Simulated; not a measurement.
Structure of molten Ni₂₂Pt₂Si₂₄ (periodic cell): The frame is taken from the liquid, at a set temperature of 2800 K (mean kinetic temperature of the stretch 2791 K), run with the CHGNet potential and a short-range wall. The volume is set by the preparation, not predicted. It is a model cell: composition and starting density were chosen by hand, and all elements were melted together. Levels lie close to the Fermi energy in this frame, and no moments were tried. The stretch lasted under a few ps.

```
Ni11PtSi12
1.0
    8.60510     0.00000     0.00000
    0.00000     8.60510     0.00000
    0.00000     0.00000     8.60510
Ni Pt Si
22 2 24
Direct
  0.20019   0.15785   0.40515
  0.49919   0.84793   0.02150
  0.40249   0.27323   0.67333
  0.70922   0.58765   0.72240
  0.70607   0.69642   0.13122
  0.76230   0.01698   0.54861
  0.21157   0.70384   0.91266
  0.02877   0.17755   0.06718
  0.39741   0.83496   0.49527
  0.95004   0.56944   0.31890
  0.81100   0.51979   0.99046
  0.09985   0.24644   0.66605
  0.36545   0.92262   0.80428
  0.73319   0.01823   0.12276
  0.13900   0.83066   0.28541
  0.60402   0.34579   0.85938
  0.01757   0.81024   0.76806
  0.74201   0.24005   0.36175
  0.47196   0.43931   0.46621
  0.24200   0.39567   0.99407
  0.87918   0.36568   0.55345
  0.20758   0.46495   0.53001
  0.73147   0.88265   0.83063
  0.45711   0.11210   0.12123
  0.18430   0.93676   0.03593
  0.65667   0.29046   0.63693
  0.54536   0.10691   0.85383
  0.27165   0.28684   0.21808
  0.10150   0.55069   0.78255
  0.15064   0.62833   0.13326
  0.06718   0.89459   0.52027
  0.55705   0.68231   0.33778
  0.91793   0.06695   0.85279
  0.39770   0.62218   0.63618
  0.84478   0.87432   0.35338
  0.44150   0.59508   0.00871
  0.60567   0.00015   0.33322
  0.29827   0.63150   0.35745
  0.95429   0.14703   0.48350
  0.04267   0.34897   0.28500
  0.64671   0.45248   0.23179
  0.69190   0.76415   0.55147
  0.91629   0.78130   0.03195
  0.34986   0.07021   0.59304
  0.81833   0.28435   0.00393
  0.38629   0.86154   0.24706
  0.93030   0.60214   0.54958
  0.18943   0.14486   0.84884
```

Computed with PBE, scalar-relativistic without spin-orbit coupling (plane waves to 420 eV, PAW). Sampling: one k-point at (1/4, 1/4, 1/4); Fermi-Dirac width 0.1 eV; no spin polarisation. One k-point is coarse where levels lie close to the Fermi energy, as here: forces can move by some tenths of an eV/Å on a denser mesh.

Problem. What static pressure (without the ions' kinetic part) does the frame have on this sampling and cutoff?

Solution. 11.91 GPa

Problem. What forces act on the atoms?

Solution. 
```
atom     Fx     Fy     Fz
----  -----  -----  -----
Ni1   -0.71  -1.23   1.21
Ni2    0.06  -1.13  -0.32
Ni3   -0.54   3.59   2.13
Ni4    0.13  -1.30   0.37
Ni5   -1.34   1.50   1.72
Ni6   -1.84  -0.09   1.68
Ni7    3.82   1.05   0.89
Ni8    1.40  -0.75   1.00
Ni9    0.01   1.75   1.02
Ni10  -0.81   1.49  -3.09
Ni11   0.64   0.77  -1.41
Ni12  -0.42   1.71  -1.05
Ni13  -1.29  -0.10  -0.97
Ni14   2.30  -0.55  -0.70
Ni15  -1.39   1.20  -0.17
Ni16  -0.28   2.09   3.14
Ni17  -0.90   0.28  -0.99
Ni18  -1.32  -0.31  -1.29
Ni19   1.33  -0.61  -1.70
Ni20   0.13   0.84  -1.31
Ni21   0.12   1.55   0.54
Ni22  -1.28  -0.38   0.18
Pt23  -1.46  -0.37  -0.76
Pt24  -0.80   1.76   0.39
Si25   0.23   0.23  -0.07
Si26   0.14  -0.35  -2.69
Si27   0.39  -1.73   0.25
Si28   3.66   0.43  -1.77
Si29  -1.68  -3.32  -2.69
Si30  -0.97  -2.35   0.56
Si31   0.96   0.18   1.31
Si32   1.22  -1.10   0.70
Si33   0.59   0.37  -1.01
Si34   0.03  -0.19   2.34
Si35   1.51  -1.48  -2.60
Si36   0.86  -0.85  -0.68
Si37  -1.16   1.59   1.50
Si38  -1.23  -1.88   0.86
Si39   1.70  -0.69  -1.10
Si40  -2.89  -0.77   0.35
Si41   0.89  -0.94  -0.81
Si42  -0.89   0.60   1.53
Si43   1.26   0.39  -0.68
Si44  -0.64  -3.00  -0.99
Si45  -1.45  -1.49   0.65
Si46  -0.91   2.36  -2.14
Si47   0.61   2.48   3.75
Si48   2.22  -1.25   2.92
```
(forces in eV/Å)
